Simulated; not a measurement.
Functionals compared on NH3 on the (100) surface of silicon (2x1 dimers with OH on every atom; a constructed slab, bottom: dihydride, held), one in a cell of 60 Å², started at the site 'top H', in the program (plane waves, PAW). The structure was relaxed with PBE; the other rows are single points on it, each with its references at the same level. Cutoff 420 eV (500 eV for r2SCAN). HSE06 used the coarser mesh 2x2x1.

Slab: 52 atoms, 12.6 Å thick at the start with caps and adatoms under the adsorbate (thin: gaps and levels are the slab's own); k 3x3x1, smearing 0.01 eV, dipole-corrected; 24 atoms held, the rest relaxed; held to the start's symmetry, so lower structures may exist; no spin, no spin-orbit, no U, no dispersion correction. At the end no host atom lies within bonding distance. In PBE this state lies 0.08 eV over the lowest of the starts that converged ('top H #2'). These notes are the PBE run's. Adsorption energies are against NH3(g). A negative adsorption energy means that the adsorbate is more stable on the surface than in its reference.

| functional | adsorption energy (eV) | rough cost of the single point |
|---|---|---|
| PBE | -0.51 | – |
| RPBE | ? | roughly 2.2 core-minutes |
| r2SCAN | -0.51 | about 4 core-minutes (a rough figure) |
| HSE06 | -0.47 | around 50 core-minutes (rough) |

Question: What belongs in the gaps?

Answer: 
- RPBE, adsorption energy (eV): -0.35

The program is a code for electronic structure.
